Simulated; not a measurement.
Start of a relaxation of alpha quartz strained to zinc-blende InP (strained as in a stack):

```yaml
crystal:
  lattice:
    - [4.86632, 0.00000, 0.00000]
    - [-2.43316, 4.21436, 0.00000]
    - [0.00000, 0.00000, 5.59444]
  atoms:
    - { symbol: Si, position: [0.00000, 0.47661, 0.33333] }
    - { symbol: Si, position: [0.52339, 0.52339, 0.00000] }
    - { symbol: Si, position: [0.47661, 0.00000, 0.66667] }
    - { symbol: O, position: [0.25560, 0.41449, 0.20529] }
    - { symbol: O, position: [0.58551, 0.84110, 0.87196] }
    - { symbol: O, position: [0.74440, 0.15890, 0.46137] }
    - { symbol: O, position: [0.84110, 0.58551, 0.12804] }
    - { symbol: O, position: [0.41449, 0.25560, 0.79471] }
    - { symbol: O, position: [0.15890, 0.74440, 0.53863] }
```

Calculation: PBE (plane waves to 420 eV, PAW). Spin–orbit coupling is left out. Its k-point mesh 7×7×5, Fermi–Dirac width 0.01 eV.

Held fixed: cell quantities a, b, gamma; free forces relaxed under 0.02 eV/Å.

Q: What does it relax into, and how much energy is released?

A: The energy falls by 0.150 eV, and the end has space group P3_221, which the start had and the run cannot lower.

```yaml
crystal:
  lattice:
    - [4.86632, 0.00000, 0.00000]
    - [-2.43316, 4.21436, 0.00000]
    - [0.00000, 0.00000, 5.55000]
  atoms:
    - { symbol: Si, position: [0.00000, 0.46730, 0.33333] }
    - { symbol: Si, position: [0.53270, 0.53270, 0.00000] }
    - { symbol: Si, position: [0.46730, 0.00000, 0.66667] }
    - { symbol: O, position: [0.27338, 0.40959, 0.21749] }
    - { symbol: O, position: [0.59041, 0.86379, 0.88416] }
    - { symbol: O, position: [0.72662, 0.13621, 0.44917] }
    - { symbol: O, position: [0.86379, 0.59041, 0.11584] }
    - { symbol: O, position: [0.40959, 0.27338, 0.78251] }
    - { symbol: O, position: [0.13621, 0.72662, 0.55083] }
```
